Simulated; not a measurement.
The parent structure is PbF2 in the fluorite structure (space group Fm-3m, No. 225).

```yaml
crystal:
  lattice:
    - [0.00000, 3.00038, 3.00038]
    - [3.00038, 0.00000, 3.00038]
    - [3.00038, 3.00038, 0.00000]
  atoms:
    - { symbol: Pb, position: [0.00000, 0.00000, 0.00000] }
    - { symbol: F, position: [0.75000, 0.75000, 0.75000] }
    - { symbol: F, position: [0.25000, 0.25000, 0.25000] }
```

Cartesian axes are those of the cell as printed.

All numbers come from PBE/PAW, scalar-relativistic without spin-orbit coupling.

For the base:

| Property | Result |
|---|---|
| Band gap | 4.42 eV |
| Volume per atom | 18.01 Å³ |

Modification: tensile biaxial strain of 1.80 % in the plane normal to [110], as in epitaxy on a mismatched substrate; the out-of-plane cell vector and the atoms relax.

### Question
How does this affect the band gap?

### Answer
The band gap decreases by 0.06 eV, from 4.42 eV to 4.36 eV.

### Question
What happens to the in-plane stress?

### Answer
The mean in-plane stress (compression positive) comes out as -1.6 GPa.

### Question
Predict the new volume per atom.

### Answer
The volume per atom grows by 0.298 Å³ (18.01 Å³ → 18.30 Å³).

A biaxial case was relaxed in a doubled cell and then solved in the primitive one. With Pb present, leaving out spin-orbit coupling can change the band edges. Stability against distortions was not tested.
